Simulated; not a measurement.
System: MoS2 (R3m, No. 160, 3 atoms in the cell; start mp-1434; the 3R polytype; the commoner 2H polytype has another space group). Method: HSE06 (plane waves, PAW).

Numerical settings: plane-wave cutoff 500 eV, 8×8×8 k mesh, gaussian smearing 0.02 eV, no spin polarisation, scalar-relativistic PAW data made under PBE.

Cell (relaxed at this level):

```yaml
crystal:
  lattice:
    - [1.57520, 0.90944, 7.23667]
    - [-1.57520, 0.90944, 7.23667]
    - [0.00000, -1.81889, 7.23667]
  atoms:
    - { symbol: Mo, position: [0.99978, 0.99978, 0.99978] }
    - { symbol: S, position: [0.40440, 0.40440, 0.40440] }
    - { symbol: S, position: [0.26184, 0.26184, 0.26184] }
```

Q: Estimate the band gap that the calculation returns.

A: 
- band gap = 2.23 eV (on the SCF k mesh, which misses the K point, where a single layer has its band edges; the true gap at this level can be noticeably smaller)

Note: the relaxation could not lower the start's symmetry, so the cell can be a saddle point above a distorted one; the level has no dispersion term, so the layers end too far apart (7.24 Å from one to the next). This raises the gap towards that of a single layer, well above what the same functional gives at the real spacing.

Spin–orbit coupling is not included.

Static lattice: no zero-point or thermal effects.

Computing time: around 80 core-minutes (rough).

A start named mp-… is a Materials Project structure, which need not be a measured phase.

The program is a quantum-chemistry and plane-wave code.
